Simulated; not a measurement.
Structure of amorphous Si30C12N24 (periodic cell): The frame is taken from the quench, at a set temperature of 300 K (mean kinetic temperature of the stretch 378 K), run with the CHGNet potential and a short-range wall. N atoms were pushed apart under 1.9 Å during the dynamics, to hinder bonds among them. The volume is set by the preparation, not predicted. It is a model cell: composition and starting density were chosen by hand, and all elements were melted together. Levels lie close to the Fermi energy in this frame, and no moments were tried. The stretch lasted under a few ps.

```
CELL_PARAMETERS angstrom
      9.69440     0.00000     0.00000
      0.00000     9.69440     0.00000
      0.00000     0.00000     9.69440
ATOMIC_POSITIONS crystal
  Si 0.25488 0.95129 0.10028
  Si 0.99860 0.57877 0.29585
  Si 0.08700 0.19132 0.39032
  Si 0.26451 0.90740 0.40043
  Si 0.62755 0.71169 0.35265
  Si 0.39711 0.74741 0.62283
  Si 0.61485 0.45951 0.80002
  Si 0.65692 0.79320 0.12860
  Si 0.48224 0.31935 0.16304
  Si 0.36010 0.96389 0.83919
  Si 0.50254 0.54882 0.51918
  Si 0.43876 0.06252 0.61588
  Si 0.50287 0.99331 0.10676
  Si 0.08563 0.30516 0.68784
  Si 0.58698 0.19655 0.96174
  Si 0.83756 0.81778 0.44407
  Si 0.22907 0.67386 0.21088
  Si 0.79678 0.99535 0.13536
  Si 0.56342 0.07340 0.39433
  Si 0.27500 0.44008 0.46055
  Si 0.27788 0.67729 0.90446
  Si 0.00388 0.86821 0.91280
  Si 0.79451 0.60669 0.00139
  Si 0.75776 0.32671 0.20171
  Si 0.86813 0.30930 0.91612
  Si 0.11491 0.66668 0.50069
  Si 0.40386 0.48191 0.01086
  Si 0.01775 0.00991 0.25501
  Si 0.69107 0.27984 0.62457
  Si 0.80947 0.59889 0.69089
  C  0.26279 0.29173 0.36424
  C  0.97954 0.51434 0.73065
  C  0.86569 0.81399 0.64615
  C  0.30572 0.12373 0.72876
  C  0.03328 0.66904 0.12991
  C  0.69370 0.29004 0.83139
  C  0.59846 0.51812 0.34128
  C  0.09233 0.54003 0.64200
  C  0.21276 0.86207 0.93120
  C  0.92501 0.02887 0.99004
  C  0.67347 0.15656 0.13104
  C  0.98240 0.23168 0.55094
  N  0.65743 0.46515 0.61809
  N  0.18988 0.43449 0.63131
  N  0.83211 0.41830 0.05806
  N  0.35036 0.26087 0.27124
  N  0.34060 0.63580 0.07307
  N  0.24830 0.84066 0.23509
  N  0.99264 0.38993 0.81179
  N  0.85305 0.23776 0.57388
  N  0.17420 0.57289 0.34958
  N  0.41083 0.99072 0.44564
  N  0.94475 0.14700 0.94214
  N  0.96558 0.68243 0.00731
  N  0.61834 0.41723 0.25095
  N  0.20662 0.20225 0.75971
  N  0.50428 0.02801 0.93377
  N  0.97334 0.70407 0.40630
  N  0.45471 0.48452 0.84852
  N  0.57315 0.15432 0.55765
  N  0.45121 0.89139 0.70871
  N  0.72560 0.60560 0.84510
  N  0.11835 0.01188 0.40448
  N  0.24390 0.78438 0.52387
  N  0.85538 0.95808 0.30679
  N  0.94421 0.85817 0.73728
```

All values below come from PBE, scalar-relativistic without spin-orbit coupling (plane waves to 420 eV, PAW). Sampling: the zone centre alone; Fermi-Dirac width 0.02 eV; no spin polarisation. One k-point is coarse where levels lie close to the Fermi energy, as here: forces can move by some tenths of an eV/Å on a denser mesh.

Problem. What static pressure (without the ions' kinetic part) does the frame have on this sampling and cutoff?

Solution. 25.1 kbar

Problem. Give the DFT forces beside those of the CHGNet potential, and the mean absolute difference of the components.

Solution. 
```tsv
atom	Fx	Fy	Fz	Fx CHGNet	Fy CHGNet	Fz CHGNet
Si1	-1.11	1.10	0.08	0.31	0.51	0.03
Si2	-3.14	-3.65	-4.37	-0.51	-1.02	-1.31
Si3	0.56	0.12	-0.68	0.38	0.06	-0.07
Si4	-0.94	1.85	-0.08	-0.23	0.75	0.12
Si5	0.37	-0.75	-0.27	0.15	0.28	-0.06
Si6	-0.90	-0.76	0.97	-0.12	0.07	-0.25
Si7	0.53	0.85	1.38	0.20	1.02	0.42
Si8	-0.31	-0.13	0.05	0.04	-0.17	-0.16
Si9	-0.92	-0.56	0.15	-0.08	-0.21	-0.35
Si10	-0.47	0.98	1.21	-0.85	0.26	0.55
Si11	0.82	-0.78	-2.29	-0.03	-0.48	-0.62
Si12	-1.06	-2.45	-1.57	-0.05	-1.10	-0.87
Si13	0.79	-0.50	0.84	0.19	0.05	-0.22
Si14	1.83	-1.81	1.92	0.76	-0.36	0.25
Si15	-0.62	-0.24	0.55	-0.21	-0.72	0.53
Si16	-0.42	0.84	-1.31	-0.31	-0.25	-0.37
Si17	-1.45	-0.60	-3.65	-1.03	-0.91	-1.93
Si18	-2.50	0.28	1.03	-1.33	-0.30	0.38
Si19	0.17	-0.52	-1.33	-0.47	-0.33	0.15
Si20	0.92	2.66	2.56	0.52	1.61	1.35
Si21	-1.04	1.30	-1.76	0.08	0.33	0.36
Si22	1.79	-2.19	-0.84	0.86	-0.60	-0.11
Si23	1.11	-0.97	2.67	0.32	-0.28	1.04
Si24	2.73	-0.65	-0.99	0.70	-1.03	-1.12
Si25	0.18	-0.12	0.45	0.23	-0.17	0.36
Si26	0.45	1.34	1.33	0.11	0.20	0.26
Si27	0.23	-0.85	0.98	-0.42	0.22	0.56
Si28	1.20	0.82	-0.11	0.45	0.16	0.56
Si29	0.94	-2.10	0.91	-0.03	-0.85	0.54
Si30	0.94	1.30	-0.74	0.22	0.46	-0.35
C31	-2.17	-2.39	0.44	-0.27	-1.78	-1.06
C32	0.11	0.53	-0.75	-0.44	-0.44	0.23
C33	0.38	-1.42	-0.91	-0.05	-0.52	-0.34
C34	-0.60	-0.62	1.61	-1.51	0.59	1.17
C35	1.08	-0.75	1.56	0.12	-0.38	-1.13
C36	-0.32	-0.70	-1.39	-0.10	-0.83	-0.99
C37	-0.75	2.86	1.82	0.02	0.24	0.01
C38	-1.36	0.63	0.03	0.25	0.15	-0.09
C39	0.01	0.82	-0.31	-0.29	0.33	-0.62
C40	-0.23	-1.06	1.45	0.09	-0.58	-0.15
C41	0.58	-1.44	-1.13	0.16	0.13	-0.06
C42	-0.33	0.50	-0.37	-1.38	0.08	0.15
N43	-0.85	0.53	0.53	0.18	-0.10	0.28
N44	0.96	1.16	-2.37	0.14	0.36	-0.83
N45	-0.34	1.10	-0.75	0.00	0.48	-0.05
N46	2.16	-0.57	-2.62	0.04	0.26	0.16
N47	-0.01	-0.94	-0.15	-0.32	-0.52	0.42
N48	1.40	-0.39	2.80	0.57	0.39	0.81
N49	-0.64	0.72	-0.62	-0.38	0.51	-0.37
N50	-1.53	0.24	-0.85	0.50	-0.13	-0.46
N51	2.56	-1.58	1.72	1.29	-1.03	0.48
N52	0.44	0.73	0.90	0.39	0.71	0.14
N53	-0.37	2.12	-1.55	-0.20	1.34	-0.38
N54	0.30	1.86	-0.55	0.85	0.79	0.79
N55	-1.82	-0.16	0.57	-1.12	0.62	0.91
N56	-0.28	-0.98	-0.06	1.10	-1.17	-0.45
N57	0.10	1.41	-0.60	0.37	0.70	0.14
N58	-1.52	3.44	3.30	-1.15	1.69	1.41
N59	-0.74	0.04	0.88	-0.34	-0.01	-0.47
N60	1.98	2.36	1.10	1.21	1.15	0.28
N61	0.62	1.00	-1.91	0.17	0.02	-0.41
N62	-1.52	-1.31	-1.57	-0.44	-0.54	-0.56
N63	1.12	-0.49	0.30	0.20	0.33	0.01
N64	0.54	-0.97	1.01	0.11	-0.21	0.46
N65	0.46	-0.91	0.45	0.40	0.13	0.45
N66	-0.10	0.77	0.92	-0.03	0.04	0.43
```
(forces in eV/Å)
Mean absolute difference 0.811 eV/Å against an r.m.s. DFT component of 1.33 eV/Å.
